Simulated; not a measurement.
Spinel CdAl2O4 was calculated with PBEsol (plane waves, PAW).

Settings: plane-wave cutoff 520 eV, 8×8×8 k mesh, Fermi–Dirac smearing 0.01 eV, scalar-relativistic PAW data made under PBE.

The cell is scaled about its equilibrium volume:

```csv
V (Å³/atom),P (GPa),direct gap at Γ (eV)
10.090,8.29,2.962
10.300,3.92,2.857
10.510,-0.01,2.753
10.720,-3.55,2.650
10.931,-6.74,2.549
```

A straight line through the gaps at Γ against ln V gives a volume deformation potential dE_g(Γ)/d ln V of -5.2 eV: the gap at Γ widens under compression.

Spin–orbit coupling is not included.
